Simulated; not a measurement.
Consider a 16-atom cell of (Pb,Sn)(Se,Te) started in the rock salt structure, site fractions Pb 0.750, Sn 0.250, Se 0.250, Te 0.750, short-range order -0.11 among the nearest mixed sites of the first mixed sublattice (0 is random, a negative value favours unlike neighbours), space group P1 at the end. Its start:

```
CELL_PARAMETERS angstrom
     -0.00989     6.48195     6.47803
      6.46037     0.01761     6.45054
      6.47507     6.46915     0.00291
ATOMIC_POSITIONS crystal
  Pb 0.99310 0.00682 0.00647
  Pb 0.99948 0.98781 0.51374
  Pb 0.00084 0.49318 0.00821
  Pb 0.99394 0.50622 0.50668
  Pb 0.50588 0.99439 0.99446
  Sn 0.50143 0.97867 0.52183
  Pb 0.49931 0.51110 0.99028
  Sn 0.48532 0.51582 0.51497
  Te 0.25308 0.24768 0.24771
  Te 0.25871 0.24944 0.73855
  Te 0.25336 0.74785 0.24910
  Se 0.27049 0.74929 0.72859
  Te 0.74722 0.25085 0.25072
  Te 0.74824 0.25347 0.74310
  Te 0.74763 0.74963 0.25021
  Se 0.74198 0.75776 0.73539
```

The mixing enthalpy is taken against the end members in the rock salt type (which need not be the stable form of SnSe), relaxed in the same cell and mesh, weighted by the products of the site fractions, with SnSe and SnTe held in the symmetric form, which may not be a minimum.

Values marked by level come from PBE (plane waves to 420 eV, PAW); HSE06 (plane waves to 420 eV, PAW). Geometries and values that name no level are of the first. No spin–orbit coupling; with elements this heavy it can move edges by tenths of an eV. Its k-point mesh 4×4×4, Fermi–Dirac width 0.01 eV. HSE06 ran on meshes of its own (3×3×3); its edges and gaps are taken over the mesh and over extra points off it, mostly where PBE has its edges.

```csv
end member,weight,volume per atom (Å³)
PbSe,0.188,30.12
PbTe,0.562,35.51
SnSe,0.062,27.82
SnTe,0.188,32.92
```

**Question.** Predict the alloy's volume, bond lengths, mixing enthalpy and gap.

**Answer.** 
| Item | Result |
|---|---|
| volume per atom | 33.76 Å³ |
| Pb–Te bonds (within 1.22 times the sum of covalent radii) | 3.249 Å on average, from 3.140 to 3.363 (27) |
| Pb–Se bonds (within 1.22 times the sum of covalent radii) | 3.170 Å on average, from 3.101 to 3.232 (6; some longer neighbour pairs lie past this cutoff and are left out) |
| Sn–Te bonds (within 1.22 times the sum of covalent radii) | 3.207 Å on average, from 3.171 to 3.253 (6; some longer neighbour pairs lie past this cutoff and are left out) |
| Se–Sn bonds (within 1.22 times the sum of covalent radii) | 2.923 Å on average, from 2.887 to 2.970 (3) |
| mixing enthalpy per site of the first mixed sublattice | 24 meV |
| departure of the mean lattice parameter from Vegard's line | +0.3 % |
| PBE gap over the mesh and listed points off it | 0.28 eV |
| HSE06 gap (3×3×3 mesh) | 0.58 eV |
